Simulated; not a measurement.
The starting structures come from a database of crystals and need not be the phases stable at ambient conditions.

Tunnelling through a barrier is set by its complex band structure: the current falls as exp(−2κd) with the smallest κ.

Consider the following.

```xyz
16
Lattice="5.0254 0.0000 0.0000 0.0000 8.1574 0.0000 0.0000 -3.3650 4.0158" Properties=species:S:1:pos:R:3 pbc="T T T"
Zn     0.0272     4.4772     3.1807
Zn     2.5400     0.3152     0.8350
Zn     2.5400    -0.1636     3.8515
Zn     0.0272     4.9560     0.1642
Si     2.5432     5.6309     1.7974
Si     0.0305    -0.8385     2.2183
Si     0.0305     2.0413     1.2138
Si     2.5432     2.7511     2.8020
N      4.2800     5.8153     1.8361
N      1.7672    -1.0229     2.1797
N      1.7672     2.1116     1.3886
N      4.2800     2.6808     2.6272
N      4.5775    -0.3791     3.8385
N      2.0648     5.1715     0.1773
N      2.0648     4.4267     2.9709
N      4.5775     0.3657     1.0449
```

The cell is taken as given.

Transport runs along the normal of the first two printed cell vectors.

The gap is the functional's own. No spin-orbit coupling. Mid-gap values are those at the computed energy nearest the middle.

Question: Give the band gap and the smallest decay constant κ at mid-gap that the program with r2SCAN yields.

Answer: Gap 3.86 eV on a 6×8×8 mesh; κ = 0.291 1/Å, at the zone centre.
